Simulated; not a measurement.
Symmetric slabs, relaxed from ideal cuts in 1x1 cells, of group IV semiconductors: ionisation potential (eV) by functional, in the program (plane waves, PAW). All structures are PBE's; the other columns are single points with references at the same level. No spin-orbit coupling, Hubbard U or dispersion. A star marks a polymorph or high-symmetry phase that is not the 0 K ground state; diamond, left unstarred, is itself metastable against graphite. The rows are a random draw from the class, without slabs that broke up, higher cuts of a face and adsorbates that left their site.

| system | PBE (eV) | r2SCAN (eV) |
|---|---|---|
| diamond (321), ideal cut with outer spacing 0.48 Å | 5.63 | 5.75 |
| silicon (210), ideal cut with outer spacing 0.61 Å | 4.68 | 4.86 |
| diamond (310), ideal cut with outer spacing 0.56 Å | 6.93 | 7.11 |
| silicon (100), ideal cut with outer spacing 1.37 Å | 5.34 | 5.57 |
| silicon (322), ideal cut with outer spacing 0.33 Å | 4.89 | 5.09 |
| diamond (110), ideal cut with outer spacing 1.26 Å | 6.23 | 6.39 |
| 2H silicon carbide* (10-10) (cut with C + Si on top), ideal cut with outer spacing 0.89 Å | 5.60 | 5.82 |
| diamond (332), ideal cut with outer spacing 0.38 Å | 6.90 | ? |

Question: Fit a straight line y = a·x + b by least squares to the 7 complete rows (x: PBE (eV); y: r2SCAN (eV)).

Answer: the means are x̄ = 5.6143 and ȳ = 5.7986; Σ(x − x̄)² = 3.5834 and Σ(x − x̄)(y − ȳ) = 3.5413, so a = 0.988 and b = ȳ − a·x̄ = 0.250. The largest residual is 0.064.

Question: What does the line predict for the withheld row, diamond (332), ideal cut with outer spacing 0.38 Å, and what did the calculation give?

Answer: the line gives 7.07; the calculation gave 7.05, a miss of -0.02, of the size of the fitted rows' scatter and rounding.

The program is a code for electronic structure.
